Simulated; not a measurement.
Consider Li in the bcc (W type) structure (space group Im-3m, No. 229; a = 3.435 Å; relaxed with 0.1 eV smearing). Axes: x, y, z lie along the cube axes.

The values are results of an electronic-structure code, PBE, PAW, cutoff 420 eV, no SOC, earlier PAW set, not measurements.

Base values:

```
Property                         Value
-----------------------------  -------
Shortest interatomic distance  2.975 Å
```

It is then changed as follows: strain tensor (xx, yy, zz, yz, xz, xy) = (−0.06, +2.07, −1.02, −0.02, +1.14, −0.85) %, atoms relaxed at fixed cell.

Problem. Estimate the effect on the shortest interatomic distance.

Solution. The shortest interatomic distance shrinks by 0.029 Å to 2.946 Å.

Problem. Predict the new stress.

Solution. The stress (xx, yy, zz, yz, xz, xy; compression positive) is (-0.1, -0.1, -0.1, 0.0, -0.2, 0.2) GPa.

Problem. Predict the new energy relative to the base.

Solution. The energy goes up by 0.7 meV/atom.

No phonon test of stability was made.
